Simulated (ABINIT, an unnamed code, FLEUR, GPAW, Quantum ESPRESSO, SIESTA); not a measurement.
**Code comparison for NbC (Fm-3m, 2 atoms in the cell)**

Self-consistent single point, at a second geometry (lattice scaled by 0.98). First geometry:

```
NbC
1.0
    0.00000     2.23500     2.23500
    2.23500     0.00000     2.23500
    2.23500     2.23500     0.00000
Nb C
1 1
Direct
  0.00000   0.00000   0.00000
  0.50000   0.50000   0.50000
```

Shared settings, as the unnamed code writes them: kpoints.mp_grid.grid = 17 17 17; scf.occupations.method = fermi_dirac; scf.occupations.width = 0.05 eV. Potentials and cutoffs stand in the table.

```tsv
code	model	ΔF from the first geometry (meV/atom)	pressure (GPa)	cutoff
FLEUR	PBE, all-electron FLAPW (FLEUR), scalar-relativistic valence	55.8	–	Kmax 4.2 1/bohr
ABINIT	PBE, PAW (JTH v2.0 PBE PAW)	53.5	23.81	42 Ry
unnamed code	PBE, default PAW files	54.6	24.37	default
Quantum ESPRESSO	PBE, SSSP 1.1.2 efficiency (PBE) pseudopotentials	56.6	24.81	50 Ry
SIESTA	GGA PBE, numerical atomic orbitals DZP, PseudoDojo PBE standard norm-conserving potentials (rewritten from UPF to PSML)	69.3	28.69	grid 300 Ry
GPAW	PBE, GPAW PAW datasets PBE (gpaw-data 1.0.1)	48.4	–	900 eV
```

A dash marks a value that a program does not give, or that is left out as unsure.

On the unnamed code's run: spin polarisation is off.

The spread over the programs that give each value: ΔF from the first geometry within 20.9 meV/atom; pressure within 4.88 GPa.

SIESTA uses small atom-centred bases, whose incompleteness enters pressures, forces and empty levels differently from a plane-wave cutoff. FLEUR treats all electrons, but the usual bases taken here (sphere radii, linearisation, local orbitals, empty states) were not tested for convergence, so the values are no reference for the others. The unnamed code's pressure is given at a fixed set of plane waves, as the other plane-wave codes print theirs; with its correction for the finite basis it is 24.64 GPa (the shift of 0.27 GPa shows how far the cutoff is from converged). The pressure of GPAW is left out: its cutoff lies under the one at which its stress was checked. In the pressure, SIESTA (by 4.32) lies more than 1 GPa from the median of the plane-wave programs.

The starting cell has typed, rounded lattice constants, without a prior relaxation at this level. For this run, on top of that: lattice scaled by 0.98.

Left out of this page: Elk (not drawn, or without a comparable value).

Keys are those of the unnamed code.
